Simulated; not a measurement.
Consider ZnSnP2 in the chalcopyrite structure (space group I-42d, No. 122; a = 5.702 Å, c = 11.436 Å).

(Cell as relaxed with PBE.)

Levels (PAW): PBE (420 eV, no spin-orbit coupling); r2SCAN (500 eV, no spin-orbit coupling).

Each level relaxes its own structure.

```csv
base,PBE,r2SCAN
volume per atom,23.24 Å³,22.60 Å³
lattice parameter a,5.702 Å,5.650 Å
band gap,0.68 eV,1.25 eV
```

Modification: cell and atoms relaxed at a pressure of 9 GPa.

```csv
quantity,PBE,r2SCAN
shift of the gap caused by the change,+0.48 eV,[?]
volume per atom,20.86 Å³,[?]
smallest direct gap,1.20 eV,[?]
band gap,1.16 eV,[?]
```

Q: What does r2SCAN give?

A: 
- shift of the gap caused by the change, r2SCAN: +0.11 eV
- volume per atom, r2SCAN: 20.49 Å³
- smallest direct gap, r2SCAN: 1.40 eV
- band gap, r2SCAN: 1.37 eV

PBE's shift of the gap caused by the change lies 0.37 eV above r2SCAN's; PBE's volume per atom lies 0.37 Å³ above r2SCAN's (1.8 %); PBE's smallest direct gap lies 0.20 eV below r2SCAN's; PBE's band gap lies 0.203 eV below r2SCAN's. Neither level is exact; r2SCAN is the comparison here, not a measurement.

Load acts through the strain it causes; cell and atoms are relaxed under it. Stability against distortions was not tested. Competing high-pressure phases were not computed.
